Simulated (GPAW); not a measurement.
Converging the plane-wave cutoff: Zr (P-3m1, 2 atoms in the cell)

```
CELL_PARAMETERS angstrom
      1.62308    -2.81125     0.00000
      1.62308     2.81125     0.00000
      0.00000     0.00000     5.17575
ATOMIC_POSITIONS crystal
  Zr 0.33333 0.66667 0.25966
  Zr 0.66667 0.33333 0.75000
```

Level of theory: PBE, GPAW PAW datasets PBE (gpaw-data 1.0.1) (plane waves; GPAW).

Base settings: mode = pw; ecut = 600 eV; xc = PBE; kpts = 4 4 3; mesh shift (steps) = 0 0 0; occupations.name = methfessel-paxton; occupations.width = 0.1 eV; occupations.order = 0; nbands = -8; convergence.density = 1e-05 e/electron.

The second cell is the first with its lattice scaled by 0.98.

The mesh stays at the base's, so the ladder's end is converged at best in this setting alone.

Only quantities that move along the ladder and can be compared are tabulated.

The count of work is k-points × plane waves × bands × iterations; it is no time. 

The starting cell has typed, rounded lattice constants, without a prior relaxation at this level. Its lattice was rescaled by up to half a per cent. One atom was moved a little off its site on purpose. Without a gap this mesh is coarse (it stands for a supercell whose shortest vector is 13 Å).

Steps (ecut): 210 eV; 240 eV; 270 eV; 300 eV; 330 eV; 360 eV; 420 eV; 480 eV; 540 eV; 600 eV; 660 eV; 720 eV; 810 eV; 900 eV; 1050 eV; 1200 eV; 1440 eV.

What is the coarsest ecut that holds the pressure within 0.2 GPa of the last step, with all finer ones?

600 eV, at 0.27 of the last step's count of work; the step before is off by 0.31 GPa.

What is the coarsest ecut that holds the free energy within 0.5 meV/atom of the last step, with all finer ones?

720 eV, at 0.35 of the last step's count of work; the step before is off by 0.55 meV/atom.

What is the coarsest ecut that holds the energy of the compressed cell less the first within 1 meV/atom of the last step, with all finer ones?

330 eV, at 0.11 of the last step's count of work; the step before is off by 1.2 meV/atom.

| ecut | free energy less the last step's (meV/atom) | energy of the compressed cell less the first (meV/atom) | pressure (GPa) | count of work / last |
|---|---|---|---|---|
| 210 eV | 305.51 | 27.33 | -3.87 | 0.057 |
| 240 eV | 227.33 | 26.93 | -2.00 | 0.082 |
| 270 eV | 190.10 | 26.02 | -1.30 | 0.071 |
| 300 eV | 162.55 | 25.85 | -1.34 | 0.11 |
| 330 eV | 136.53 | 23.89 | -1.63 | 0.11 |
| 360 eV | 105.10 | 24.82 | -1.80 | 0.14 |
| 420 eV | 51.29 | 24.68 | -1.50 | 0.16 |
| 480 eV | 20.50 | 24.45 | -0.91 | 0.23 |
| 540 eV | 6.87 | 24.67 | -0.48 | 0.28 |
| 600 eV | 2.01 | 24.65 | -0.28 | 0.27 |
| 660 eV | 0.55 | 24.60 | -0.21 | 0.30 |
| 720 eV | 0.17 | 24.62 | -0.18 | 0.35 |
| 810 eV | 0.06 | 24.62 | -0.17 | 0.42 |
| 900 eV | 0.04 | 24.60 | -0.17 | 0.57 |
| 1050 eV | 0.02 | 24.60 | -0.17 | 0.59 |
| 1200 eV | 0.01 | 24.60 | -0.17 | 0.88 |
| 1440 eV | 0.00 | 24.60 | -0.17 | 1.0 |

The energy difference between the two cells stays within 1 meV/atom of the last step's from 330 eV on, the total only from 660 eV on: much of the error is common to both cells and cancels.

Two neighbours can agree and both be off: 270 eV and 300 eV differ by 0.18 meV/atom in the energy of the compressed cell less the first, yet lie about 1.2 meV/atom from the last step.

At the lowest cutoff the pressure lies 3.7 GPa under the last step's, the usual sign of Pulay stress in an incomplete plane-wave basis.
